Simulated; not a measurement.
Unnamed-code run on NaMgF₃ (P4mm, 5 atoms in the cell): self-consistent single point.

Method of the run: PBEsol, harder PAW files (source: dft) made with PBE (plane waves; the unnamed code).

```yaml
crystal:
  lattice:
    - [3.96269, 0.00000, 0.00000]
    - [0.00000, 3.96269, 0.00000]
    - [0.00000, 0.00000, 3.96269]
  atoms:
    - { symbol: Na, position: [0.00000, 0.00000, 0.01262] }
    - { symbol: Mg, position: [0.50000, 0.50000, 0.50000] }
    - { symbol: F, position: [0.50000, 0.50000, 0.00000] }
    - { symbol: F, position: [0.00000, 0.50000, 0.50000] }
    - { symbol: F, position: [0.50000, 0.00000, 0.50000] }
```

Reference input (self-consistent single point, DFT, PBEsol, plane waves, default PAW files made with PBE): basis.ecutwfc = 420 eV; kpoints.mp_grid.grid = 6 6 6; hamiltonian.xc = pbesol; hamiltonian.pseudopotentials = {kind: paw} (the program's default PAW files); scf.occupations.method = fermi_dirac; scf.occupations.width = 0.01 eV. This run's input differs from it in these lines:

Unnamed-code input:
```diff
@@ -13,3 +13,3 @@
 basis:
-  ecutwfc: 420.0 eV
+  ecutwfc: 470.0 eV
 kpoints:
@@ -18,3 +18,3 @@
   xc: pbesol
-  pseudopotentials: { kind: paw }
+  pseudopotentials: { kind: paw, source: dft }
 scf:
```

The program printed (abridged):

```
SCF iter   1: F=—  HF=-5792.631759 eV  |F-HF|=—  |Δ(HF+E_count)|=         —  Δρ=2.11e-1  dr2=1.48e1  ethr=3.10e-3  ⟨swp⟩=6.1  Hψ=4314  notcnv=0
all-band conjugate gradients solve this SCF's bands
preconditioner: auto → Resta (q_TF=auto, 2.535 Å⁻¹)
SCF iter   2: F=—  HF=-5787.434714 eV  |F-HF|=—  |Δ(HF+E_count)|=    5.20e0  Δρ=5.43e-2  dr2=1.36e0  ethr=3.10e-3  ⟨swp⟩=3.0  Hψ=2436  notcnv=0  defer=40
   [... lines left out ...]
SCF iter   7: F=—  HF=-5786.904295 eV  |F-HF|=—  |Δ(HF+E_count)|=   2.96e-4  Δρ=1.05e-4  dr2=4.04e-6  ethr=4.45e-8  ⟨swp⟩=2.0  Hψ=1954  notcnv=0  defer=40
SCF iter   8: F=—  HF=-5786.904298 eV  |F-HF|=—  |Δ(HF+E_count)|=   3.41e-6  Δρ=7.19e-5  dr2=1.87e-6  ethr=1.01e-8  ⟨swp⟩=2.0  Hψ=1539  notcnv=0  defer=40
SCF iter   9: F=—  HF=-5786.904298 eV  |F-HF|=—  |Δ(HF+E_count)|=   2.70e-7  Δρ=1.27e-5  dr2=1.02e-7  ethr=4.66e-9  ⟨swp⟩=2.0  Hψ=1386  notcnv=0  defer=40
SCF iter  10: F=-5786.904298 eV  HF=-5786.904298 eV  |F-HF|=9.01e-9  |Δ(HF+E_count)|=   4.41e-8  Δρ=6.55e-6  dr2=1.56e-8  ethr=2.50e-10  ⟨swp⟩=9.6  Hψ=4661  notcnv=0
SCF 1 converged in 10 iterations: F = -5786.904298 eV  dr2 = 1.56e-8
Free energy (F): -5786.904298 eV
Internal energy: -5786.904298 eV  (E = F + TS)
E sigma→0 (E₀):  -5786.904298 eV
Fermi energy:    4.142634 eV
--- Forces (eV/Å), atoms counted from 1 ---
  atom   1  Na    -0.00000000     0.00000000     0.01162168
  atom   2  Mg     0.00000000     0.00000000     0.04665072
  atom   3  F      0.00000000     0.00000000     0.02173786
  atom   4  F      0.00000000     0.00000000    -0.03999575
  atom   5  F      0.00000000     0.00000000    -0.03999575
--- Stress (GPa, compression-positive) ---
       -3.185842       0.000000       0.000000
        0.000000      -3.185842       0.000000
       -0.000000       0.000000      -3.182157
  P = ⅓ Tr σ = -3.1846 GPa (-31.846 kbar)
  The stress holds the Pulay correction. Without it, at fixed plane waves, as pw.x and ABINIT print it: P = -101.8281 GPa
```

The run converged in 10 iterations. Against the reference run the pressure goes from -2.84 to -3.18 GPa, the largest force stays at 0.047 eV/Å and the gap on the mesh goes from 5.804 to 5.593 eV.

The starting cell comes from a database of computed structures (which also holds hypothetical and non-ambient phases and stackings), without a prior relaxation at this level. Its lattice was rescaled by up to half a per cent. One atom was moved a little off its site on purpose. The unnamed code's pressure includes its estimate of the finite-basis (Pulay) stress. Without the estimate this run gives -101.83 GPa. The cutoff lies below the one recommended for these files.
